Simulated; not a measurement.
System: rutile CoF2. Method: revPBE (plane waves, PAW).

Settings: plane-wave cutoff 520 eV, spin-polarised with parallel moments, scalar-relativistic PAW data made under PBE.

Computed at the level's own relaxed cell.

**Question.** Predict the volume per atom, lattice parameter a and c axis length.

**Answer.** 
* **volume per atom**: 12.49 Å³/atom
* **lattice parameter a**: 4.793 Å
* **c axis length**: 3.263 Å

Note: the magnetic order was assumed, not searched for or taken from measurement; the volume lies 7 % above that of the published cell; the bulk modulus comes from volumes at which shape and atoms were relaxed.

Computing time: about 27 core-minutes (a rough figure).
